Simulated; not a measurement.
Br on the 1x1 (0001) surface of hcp Ti, one in a 1x1 cell, started at the site 'hollow Ti-Ti-Ti'

These are PBE (plane waves to 420 eV, PAW) values and carry that method's errors.

Slab: 5 atoms, 6.8 Å thick at the start under the adsorbate (thin: gaps and levels are the slab's own); k 12x12x1, smearing 0.1 eV, dipole-corrected; 2 atoms held, the rest relaxed; held to the start's symmetry, so lower structures may exist; no spin, no spin-orbit, no U, no dispersion correction. At the end it is bonded to 3 Ti. In PBE it is, or lies within 0.03 eV of, the lowest of the starts that converged.

```json
{
 "adsorption energy against ½ Br2(g)": "-172 kJ/mol",
 "work_function_of_the_top_face": "3.44 eV",
 "change_of_the_work_function": "-0.95 eV",
 "change_of_the_step_from_the_bottom_to_the_top_vacuum_level_against_the_clean_slab": "-0.93 eV",
 "energy_released_by_relaxation": "0.56 eV",
 "height of the binding atom over the mean of the host atoms within 0.3 Å of the top one": "1.886 Å",
 "nearest_host_atoms_of_the_binding_atom": "3 Ti at 2.54 Å",
 "largest_move_of_a_host_atom": "0.04 Å",
 "cost": "roughly 40 core-seconds"
}
```

A negative adsorption energy means that the adsorbate is more stable on the surface than in its reference.
